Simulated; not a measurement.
Take ZnS in the wurtzite structure (space group P6_3mc, No. 186; a = 3.845 Å, c = 6.306 Å) as the base. Axes: x lies along a and z along c of the hexagonal cell.

Structures relaxed with PBE, scalar-relativistic without spin-orbit coupling, earlier PAW set.

Base:

Simulated powder pattern, Cu Kα1, λ = 1.54056 Å (kinematic, ideal powder, no thermal factors, no anomalous dispersion; the 10 strongest lines at most, above 2 %, up to 2θ = 90°):

```csv
2θ (°),I/Imax (%),hkl
26.75,91,(100)
28.28,58,(002)
30.33,100,(101)
39.32,35,(102)
47.24,71,(110)
51.36,72,(103)
55.97,48,(112)
57.17,16,(201)
72.34,24,(203)
81.55,17,(105)
```

After one change:

Simulated powder pattern, Cu Kα1, λ = 1.54056 Å (kinematic, ideal powder, no thermal factors, no anomalous dispersion; the 10 strongest lines at most, above 2 %, up to 2θ = 90°):

```json
[
 {"2θ (°)": "25.97", "I/Imax (%)": "93"},
 {"2θ (°)": "26.75", "I/Imax (%)": "47"},
 {"2θ (°)": "28.28", "I/Imax (%)": "88"},
 {"2θ (°)": "29.63", "I/Imax (%)": "100"},
 {"2θ (°)": "30.33", "I/Imax (%)": "49"},
 {"2θ (°)": "38.77", "I/Imax (%)": "36"},
 {"2θ (°)": "45.31", "I/Imax (%)": "39"},
 {"2θ (°)": "46.76", "I/Imax (%)": "71"},
 {"2θ (°)": "50.92", "I/Imax (%)": "71"},
 {"2θ (°)": "55.55", "I/Imax (%)": "49"}
]
```

### Question
Which change produced these results?
(A) uniaxial strain ε_xx = +4.01 %
(B) tensor shear ε_yz = +1.84 %
(C) biaxial strain −2.77 %, plane normal [001], relaxed out of plane
(D) uniaxial strain ε_xx = −0.94 %

### Answer
A, uniaxial strain ε_xx = +4.01 %. Its volume per atom is 20.99 Å³ against 20.19 Å³, and its space group is Cmc2_1 (No. 36).

Stability against distortions was not tested.
